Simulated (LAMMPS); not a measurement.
Melts of ZnSe (zinc blende) with 25 % of Se sites S cooled to 300 K at several rates.

Method: classical MD, pair style sw, file CdTeZnSeHgS0.sw (LAMMPS).

```json
[
 {"cooling rate (K/s)": "1e+12", "energy above the crystal": "0.177 eV/atom", "state": "crystallised only in part or with many defects", "density": "4.78 g/cm³ (one sample)", "coordination number of Se by Zn": "3.86 (counted to 3.18 Å)", "rough cost": "50 core-minutes"},
 {"cooling rate (K/s)": "1e+13", "energy above the crystal": "0.281 eV/atom", "state": "glass", "density": "4.68 g/cm³ (one sample)", "coordination number of Se by Zn": "3.83 (counted to 3.26 Å)", "rough cost": "16 core-minutes"},
 {"cooling rate (K/s)": "1e+14", "energy above the crystal": "0.345 eV/atom", "state": "glass", "density": "4.70 g/cm³ (one sample)", "coordination number of Se by Zn": "3.83 (counted to 3.34 Å)", "rough cost": "2.3 core-minutes"}
]
```

Costs are rough and include melting and analysis.

Caution: the real compound melts congruently only under the pressure of its own vapour and loses its more volatile element when open.

Caution (row 1e+12): the cell keeps the atom count and shape of the starting crystal, which eases freezing.
